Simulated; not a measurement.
# Unnamed-code run on ZnSe (R3m, 2 atoms in the cell): self-consistent single point

Method: LDA (PW92), default PAW files made with PBE (plane waves; the unnamed code).

Input as run:

Unnamed-code input:
```yaml
crystal:
  lattice:
    - [0.000000, 2.820825, 2.820825]
    - [2.820825, 0.000000, 2.820825]
    - [2.820825, 2.820825, 0.000000]
  atoms:
    - { symbol: Zn, position_ang: [0.028868, 0.028868, 0.028868] }
    - { symbol: Se, position_ang: [1.410413, 1.410413, 1.410413] }
basis:
  ecutwfc: 420.0
kpoints:
  mp_grid: { grid: [8, 8, 8] }
hamiltonian:
  xc: lda
  pseudopotentials: { kind: paw }
scf:
  occupations: { method: fermi_dirac, width: 0.01 }
output:
  forces: true
  eigenvalues: true
  stress: true
```

Output (repeated stretches shortened):

```
WARN dft: RAYON_NUM_THREADS=1 ignored (pool sized by the plan → 1); use --threads N
Pseudopotentials: kind: paw
Pseudopotential: Zn, paw, valence charge 12
Pseudopotential: Se, paw, valence charge 16
Crystal: 2 atoms, lattice volume = 44.891 Å³
Basis set: ecut = 420 eV, 893 PW (Γ)
Bands: 18, of which v1, the nominal top of the filled ones, is band 14 counted from 1 (13 counted from 0)
Symmetry: 6 space group operations
Space group: R3m (ITA 160), of the structure as read, at distance tolerance 3.6e-5 Å
k-points: 65 of 512 (time reversal used)
PAW frozen core: Zn, regenerated for the run's functional, and the local potential with it
PAW frozen core: Se, regenerated for the run's functional, and the local potential with it
Initial density: superposition of atomic densities (neutral atoms: chi_scale 0, normalization atom), corrected by the library's trained network
Initial wavefunctions: pseudopotential atomic-orbital guess
Eigensolver: davidson
Functional: x = slater, c = lda
SCF iter   1: F=—  HF=-8630.830755 eV  |F-HF|=—  |Δ(HF+E_count)|=         —  Δρ=5.36e-3  dr2=7.67e-3  ethr=1.77e-3  ⟨swp⟩=6.0  Hψ=6032  notcnv=0
all-band conjugate gradients solve this SCF's bands
preconditioner: auto → none
SCF iter   2: F=—  HF=-8630.828419 eV  |F-HF|=—  |Δ(HF+E_count)|=   2.34e-3  Δρ=2.03e-3  dr2=8.85e-4  ethr=2.74e-5  ⟨swp⟩=2.0  Hψ=2471  notcnv=0
SCF iter   3: F=—  HF=-8630.828320 eV  |F-HF|=—  |Δ(HF+E_count)|=   9.84e-5  Δρ=1.39e-3  dr2=3.80e-4  ethr=3.16e-6  ⟨swp⟩=2.0  Hψ=1950  notcnv=0
SCF iter   4: F=—  HF=-8630.828225 eV  |F-HF|=—  |Δ(HF+E_count)|=   9.51e-5  Δρ=2.71e-4  dr2=2.97e-5  ethr=1.36e-6  ⟨swp⟩=2.0  Hψ=1950  notcnv=0
SCF iter   5: F=—  HF=-8630.828212 eV  |F-HF|=—  |Δ(HF+E_count)|=   1.31e-5  Δρ=1.99e-5  dr2=1.92e-7  ethr=1.06e-7  ⟨swp⟩=2.0  Hψ=1689  notcnv=0
SCF iter   6: F=-8630.828212 eV  HF=-8630.828212 eV  |F-HF|=3.08e-8  |Δ(HF+E_count)|=   6.62e-8  Δρ=5.63e-6  dr2=9.56e-9  ethr=3.57e-10  ⟨swp⟩=5.9  Hψ=5517  notcnv=0
SCF 1 converged in 6 iterations: F = -8630.828212 eV  dr2 = 9.56e-9
SCF converged after 6 iterations
Free energy (F): -8630.828212 eV
Harris-Foulkes:  -8630.828212 eV  (|F-HF|=3.08e-8)
Internal energy: -8630.828212 eV  (E = F + TS)
E sigma→0 (E₀):  -8630.828212 eV
Fermi energy:    7.208340 eV
--- Per-component energies (eV) ---
  E_band       = -389.961800
  E_kinetic    = 251.135982
  E_local      = -4383.622599  (includes V_loc(G=0)·N_el)
  E_nonlocal   = 27.682697
  E_hartree    = 2025.846919
  E_xc         = -239.150657
  E_vxc        = -152.087030  (∫ρ·V_xc dr)
  E_paw        = -3583.378535  (= ΣΔE_a)
  E_vpaw       = -184.770358  (= ΣTr[D̂ρ^β])
  E_aug_tail   = -0.000952  (compensation charges beyond the density's cutoff)
  E_ewald      = -2733.115571
  E_core_change = 3.774504  (= ΣΔE_core)
  E_smearing   = -0.000000  (= −TS)
  E_closure    = 0.000000  (closes the sum)
  Σ components = -8630.828212   (vs F -8630.828212, Δ=0.00e0)
--- Forces (eV/Å), atoms counted from 1 ---
  atom   1  Zn    -0.17465643    -0.17465643    -0.17465643
  atom   2  Se     0.17465418     0.17465418     0.17465418
  max |Σ_I F_I| component: 2.25e-6 eV/Å
--- Stress (GPa, compression-positive) ---
       -2.527274       0.560412       0.560412
        0.560412      -2.527274       0.560412
        0.560412       0.560412      -2.527274
  P = ⅓ Tr σ = -2.5273 GPa (-25.273 kbar)
  The stress holds the Pulay correction. Without it, at fixed plane waves, as pw.x and ABINIT print it: P = -2.5706 GPa
--- Band table (eV; the first three rows and the last of 65) ---
  k-point 0: bands = ["-40.4397", "-40.4345", "-40.4345", "-40.4276", "-40.4276", "-6.7679", "-0.1026", "-0.0528", "-0.0528", "0.3036", "0.3036", "6.5692", "6.6776", "6.6776", "7.7322", "12.3326", "12.3326", "12.4163"]
  k-point 1: bands = ["-40.4397", "-40.4345", "-40.4345", "-40.4276", "-40.4276", "-6.6651", "-0.0877", "-0.0442", "-0.0392", "0.3020", "0.3028", "5.2732", "6.4226", "6.5294", "8.7698", "12.2586", "12.5654", "12.6850"]
  k-point 2: bands = ["-40.4396", "-40.4345", "-40.4345", "-40.4276", "-40.4275", "-6.3979", "-0.0489", "-0.0106", "0.0104", "0.3026", "0.3064", "3.5169", "6.0818", "6.2142", "9.2184", "12.8852", "13.0351", "13.1401"]
  k-point 64: bands = ["-40.4396", "-40.4342", "-40.4342", "-40.4277", "-40.4277", "-5.9366", "0.0492", "0.0492", "0.3185", "0.3185", "0.4530", "1.1479", "5.7368", "5.7368", "9.1093", "12.9978", "12.9978", "15.0743"]
```

The run converged in 6 iterations.

The starting cell has typed, rounded lattice constants, without a prior relaxation at this level. Its lattice was rescaled by up to half a per cent. One atom was moved a little off its site on purpose. The unnamed code's pressure includes its estimate of the finite-basis (Pulay) stress. Another mesh or the band path of this cell gives a smaller gap, so this value is not converged in the mesh.
